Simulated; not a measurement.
The reference is Ir in the fcc (Cu type) structure (space group Fm-3m, No. 225; a = 3.830 Å).

Modification: every Ir is replaced by Re; the structure is relaxed again.

Levels (PAW): PBEsol (420 eV, scalar-relativistic without spin-orbit coupling); PBEsol+SOC (420 eV, noncollinear with spin-orbit coupling).

The geometry is relaxed with PBEsol.

```
Property          Result
---------------  -------
PBEsol pressure  0.0 GPa
```

Task: What does PBEsol+SOC give at this geometry for the pressure?

Result: The pressure goes from zero to 0.4 GPa.

Single points use the geometry relaxed with PBEsol. The spin-orbit shifts are approximate. Stability against distortions to lower symmetry was not tested. The runs without spin-orbit coupling are not spin-polarised. This is not the structure that Re has at room temperature and ambient pressure.
